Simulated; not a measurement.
Take BaTiO₃ (space group P4mm, No. 99; a = 3.9851 Å, c = 4.2043 Å) as the base. Axes: x, y, z lie along a, b, c of the conventional cell.

The values are results of PBE (PAW, without spin-orbit coupling), earlier PAW set, not measurements.

Strains are applied to the cell and any free atomic positions relax; under stress the whole cell relaxes.

One change was made to it. Results:

The band gap increases by 0.02 eV, from 1.85 eV to 1.87 eV; the volume per atom stays 13.35 Å³; the smallest direct gap grows by 0.06 eV (2.39 eV → 2.45 eV).

Task: Name the change that was made.
A) isotropic strain +3.88 %
B) uniaxial stress, 1 GPa compression along z
C) uniaxial stress, 3 GPa compression along x

Result: C, uniaxial stress, 3 GPa compression along x. For comparison, the smallest direct gap in the other runs: uniaxial stress, 1 GPa compression along z gives 2.32 eV; isotropic strain +3.88 % gives 2.29 eV.

Stability under load was not tested beyond the relaxation. All final runs are without spin polarisation.
